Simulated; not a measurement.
Levels about the gap of amorphous Zr$_{20}$O$_{45}$Nb$_{2}$ (67 atoms in a cell of 866 Å³, 5.23 g/cm³; zone centre alone, so wide bands show as single levels with stretches between that a denser mesh fills), at the geometry that PBE relaxed, where it gives -2.8 GPa on a denser mesh. The participation number counts the atoms over which a state spreads; weights are charges in smoothed Voronoi cells. The levels come from a single point, so bond lengths are those of that geometry. Method of the levels: PBE, scalar-relativistic without spin-orbit coupling. Sampling: the zone centre alone; Fermi-Dirac width 0.02 eV; no spin polarisation. At PBE the lowest empty levels are localised about Nb atoms, while the highest filled ones spread over some ten atoms, mostly O.

Preparation: random packing, a CHGNet melt and quench, and a DFT relaxation. O atoms were pushed apart under 1.9 Å during the dynamics, to hinder bonds among them. The hot cell started wider than the set density and was brought back towards it in steps. It is the lowest in DFT energy of 2 quenches. It is a model cell: composition and starting density were chosen by hand, and all elements were melted together. No dispersion term was used. Its density started from a set value of 5.23 and ended at 5.23 g/cm³. The simulated quench (nominally 300 K/ps over its main leg) is rapid and tends to freeze in more defects than a deposited or slowly cooled glass has. One small periodic cell is one sample of the glass; other quenches scatter about these values. The volume was held where the preparation left it and the shape relaxed, at a PBE pressure of -2.8 GPa (tension). Stress components on the final sampling reach 2.8 GPa.

| E - E(highest filled), eV | filling | participation number | largest on | weight O | weight Nb | weight Zr |
|---|---|---|---|---|---|---|
| -0.33 | filled | 21.3 | O, 3 neighbours | 0.94 | 0.01 | 0.05 |
| -0.26 | filled | 17.2 | O, 3 neighbours | 0.95 | 0.00 | 0.05 |
| -0.24 | filled | 20.4 | O, 2 neighbours | 0.94 | 0.01 | 0.05 |
| -0.18 | filled | 21.7 | O, 3 neighbours | 0.95 | 0.00 | 0.04 |
| -0.14 | filled | 11.6 | O, 2 neighbours | 0.95 | 0.01 | 0.04 |
| -0.05 | filled | 10.1 | O, 3 neighbours | 0.94 | 0.01 | 0.05 |
| 0.00 | filled | 10.4 | O, 3 neighbours | 0.94 | 0.00 | 0.06 |
| 3.05 | empty | 3.8 | Nb, 7 neighbours | 0.31 | 0.58 | 0.10 |
| 3.20 | empty | 4.7 | Nb, 6 neighbours | 0.32 | 0.47 | 0.21 |
| 3.41 | empty | 8.1 | Nb, 7 neighbours | 0.32 | 0.45 | 0.23 |
| 3.50 | empty | 10.9 | Nb, 6 neighbours | 0.32 | 0.35 | 0.32 |
| 3.59 | empty | 11.5 | Nb, 7 neighbours | 0.33 | 0.20 | 0.47 |
| 3.73 | empty | 19.1 | Zr, 8 neighbours | 0.34 | 0.12 | 0.55 |
| 3.82 | empty | 16.3 | Nb, 6 neighbours | 0.33 | 0.20 | 0.47 |

Most localised among these is the empty level at +3.05 eV, on a Nb atom, which has 7 neighbours (O 1.96 Å, O 2.00 Å, O 2.05 Å, O 2.07 Å, O 2.11 Å, O 2.18 Å, O 2.20 Å).
